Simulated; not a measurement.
Worked example: self-consistent single point of KMgF₃ (P4mm, 5 atoms in the cell) in the unnamed code.

Method: LDA (PW92), default PAW files made with PBE (plane waves; the unnamed code).

```
CELL_PARAMETERS angstrom
      4.00995     0.00000     0.00000
      0.00000     4.00995     0.00000
      0.00000     0.00000     4.00995
ATOMIC_POSITIONS crystal
  K  0.00000 0.00000 0.01247
  Mg 0.50000 0.50000 0.50000
  F  0.50000 0.00000 0.50000
  F  0.00000 0.50000 0.50000
  F  0.50000 0.50000 0.00000
```

Reference input (self-consistent single point, DFT, LDA (PW92), plane waves, default PAW files made with PBE): basis.ecutwfc = 420 eV; kpoints.mp_grid.grid = 6 6 6; hamiltonian.xc = lda; hamiltonian.pseudopotentials = {kind: paw} (the program's default PAW files); scf.occupations.method = fermi_dirac; scf.occupations.width = 0.02 eV. This run's input differs from it in these lines:

Unnamed-code input:
```diff
@@ -16,3 +16,3 @@
   mp_grid:
-    grid: [6, 6, 6]
+    grid: [9, 9, 9]
 hamiltonian:
```

The program printed (abridged):

```
SCF iter   1: F=—  HF=-5787.608108 eV  |F-HF|=—  |Δ(HF+E_count)|=         —  Δρ=1.99e-2  dr2=1.77e-1  ethr=1.77e-3  ⟨swp⟩=6.4  Hψ=9382  notcnv=0
all-band conjugate gradients solve this SCF's bands
preconditioner: auto → Resta (q_TF=auto, 2.520 Å⁻¹)
SCF iter   2: F=—  HF=-5787.552637 eV  |F-HF|=—  |Δ(HF+E_count)|=   5.55e-2  Δρ=5.42e-3  dr2=5.90e-3  ethr=4.43e-4  ⟨swp⟩=2.1  Hψ=3721  notcnv=0  defer=74
   [... lines left out ...]
SCF iter   4: F=—  HF=-5787.550018 eV  |F-HF|=—  |Δ(HF+E_count)|=   3.71e-4  Δρ=1.02e-3  dr2=3.54e-4  ethr=4.33e-6  ⟨swp⟩=1.0  Hψ=1800  notcnv=0  defer=75
SCF iter   5: F=—  HF=-5787.549887 eV  |F-HF|=—  |Δ(HF+E_count)|=   1.31e-4  Δρ=2.25e-4  dr2=1.85e-5  ethr=8.84e-7  ⟨swp⟩=2.1  Hψ=2145  notcnv=0  defer=75
SCF iter   6: F=—  HF=-5787.549883 eV  |F-HF|=—  |Δ(HF+E_count)|=   4.88e-6  Δρ=2.41e-5  dr2=2.22e-7  ethr=4.62e-8  ⟨swp⟩=2.0  Hψ=2552  notcnv=0  defer=75
SCF iter   7: F=-5787.549883 eV  HF=-5787.549883 eV  |F-HF|=2.52e-9  |Δ(HF+E_count)|=   9.83e-9  Δρ=2.99e-6  dr2=6.94e-9  ethr=2.50e-10  ⟨swp⟩=8.0  Hψ=8179  notcnv=0
SCF 1 converged in 7 iterations: F = -5787.549883 eV  dr2 = 6.94e-9
Free energy (F): -5787.549883 eV
Internal energy: -5787.549883 eV  (E = F + TS)
E sigma→0 (E₀):  -5787.549883 eV
Fermi energy:    5.706267 eV
--- Forces (eV/Å), atoms counted from 1 ---
  atom   1  K     -0.00000000     0.00000000    -0.08012099
  atom   2  Mg     0.00000000     0.00000000     0.05707622
  atom   3  F      0.00000000     0.00000000     0.00028383
  atom   4  F      0.00000000     0.00000000     0.00028383
  atom   5  F     -0.00000000     0.00000000     0.02247377
--- Stress (GPa, compression-positive) ---
       -5.567857       0.000000      -0.000000
        0.000000      -5.567857       0.000000
       -0.000000       0.000000      -5.569054
  P = ⅓ Tr σ = -5.5683 GPa (-55.683 kbar)
  The stress holds the Pulay correction. Without it, at fixed plane waves, as pw.x and ABINIT print it: P = -6.3205 GPa
```

The run converged in 7 iterations. Against the reference run the free energy is nearly the same (within 1 meV/atom), the pressure stays at -5.57 GPa, the largest force stays at 0.080 eV/Å and the gap on the mesh goes from 6.850 to 6.870 eV. That rise is no better convergence: the top of the valence band lies at the zone corner R (½, ½, ½), which the 6×6×6 mesh contains and the odd 9×9×9 mesh misses, so the denser mesh overestimates the gap slightly.

The starting cell has typed, rounded lattice constants, without a prior relaxation at this level. Its lattice was rescaled by up to half a per cent. One atom was moved a little off its site on purpose. With a pressure of about -6 GPa the cell is away from its equilibrium volume at this level. The unnamed code's pressure includes its estimate of the finite-basis (Pulay) stress. Without the estimate this run gives -6.32 GPa.
